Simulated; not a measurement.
GaSb under load (space group R3m), r2SCAN with spin-orbit coupling, rigid bands. Condition of this run: biaxial stress in (111) of 2.7 GPa (compression positive) (the target of the relaxation). Band gap 0.34 eV, N_c = 9.88e18 cm⁻³ and N_v = 1.67e18 cm⁻³ at 300 K, direction-averaged conductivity masses of 0.144 mₑ (electrons) and 0.143 mₑ (holes). Take k_BT = 0.02585 eV.

Task: What built-in voltage has an abrupt junction with N_A = 1e16 and N_D = 1e18 cm⁻³, all dopants ionised?

Result: V_bi = E_g/e − (k_BT/e) ln(N_c N_v/(N_A N_D)) = 0.34 − 0.02585 × 7.41 = 0.15 V, for the computed gap.

Task: What thermal injection velocity √(2k_BT/πm) follows from the direction-averaged masses, as a rough limit for a ballistic channel?

Result: 1.42e7 cm/s for electrons and 1.42e7 cm/s for holes, a ratio of √(m_h/m_e) = 0.997, for dilute carriers. Under this load the masses depend on direction, most of all for holes, so a real channel's limit depends on its orientation.

Task: Find the intrinsic carrier density and the intrinsic Fermi level.

Result: n_i = √(N_c N_v) exp(−E_g/2k_BT) = 4.06e18 × exp(−6.58) = 5.7e15 cm⁻³. The level lies (k_BT/2) ln(N_v/N_c) = -23 meV from mid-gap (positive towards the conduction band). Each 0.1 eV added to the gap lowers n_i by a factor of 6.9.

Rigid bands with the computed gap; masses take one relaxation time for all states. Geometry: cell and atoms relaxed with PBEsol.
